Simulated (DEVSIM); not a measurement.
Device: Ni/Ta2O5/p-In0.53Ga0.47As capacitor, at 400 K.

| layer (left to right) | material | thickness (nm) | Na (cm⁻³) |
|---|---|---|---|
| 1 | Ta2O5 | 3.80 | - |
| 2 | In0.53Ga0.47As | 13000 | 1.8e15 |

Metal gate on the left, work function 5.1 eV. Fixed charge at the semiconductor interface 0 cm⁻² (in units of +e); no interface traps.

This is a model device: material constants are rounded textbook-type values typed into the input, and sizes, dopings and lifetimes were drawn at random. Values at 300 K; Nc and Nv go as T^1.5, mobilities as T to minus their exponent, the gap by Varshni's rule with the affinity fixed.

```csv
parameter,Ta2O5,In0.53Ga0.47As
gap (eV),4.4,0.74
affinity (eV),3.3,4.51
permittivity,24,13.9
Nc (cm⁻³),-,2.1e17
Nv (cm⁻³),-,7.7e18
Varshni α (eV/K),-,0.00035
Varshni β (K),-,190
```

Model (solved in DEVSIM): 1D Poisson equation in equilibrium, Boltzmann statistics, complete ionisation; no quantum confinement or tunnelling. Metal contacts follow the ideal Schottky-Mott rule: no Fermi-level pinning, no interface dipoles.

The gate work function was swept, all else fixed.

| gate work function (eV) | threshold voltage (band bending 2φF) (V) | flat-band voltage (V) |
|---|---|---|
| 4.8 | 0.11 | -0.12 |
| 4.95 | 0.26 | 0.03 |
| 5.1 | 0.41 | 0.18 |
| 5.25 | 0.56 | 0.33 |
| 5.4 | 0.71 | 0.48 |

From the first row to the last the threshold voltage (band bending 2φF) goes from 0.11 to 0.71. From the first row to the last the flat-band voltage goes from -0.12 to 0.48.
